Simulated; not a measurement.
System: spinel ZnAl2O4. Method: PBEsol (PAW).

Numerical settings: plane-wave cutoff 520 eV, 8×8×8 k mesh, Fermi–Dirac smearing 0.01 eV, scalar-relativistic PAW data made under PBE.

The cell is scaled about its equilibrium volume:

Shape and atoms are relaxed at each volume.

```tsv
V (Å³/atom)	P (GPa)	direct gap at Γ (eV)
9.080	8.99	4.289
9.269	4.26	4.135
9.458	0.00	3.984
9.648	-3.83	3.839
9.837	-7.29	3.697
```

A straight line through the gaps at Γ against ln V gives a volume deformation potential dE_g(Γ)/d ln V of -7.4 eV: the gap at Γ widens under compression.

Note: the bulk modulus comes from volumes at which shape and atoms were relaxed.
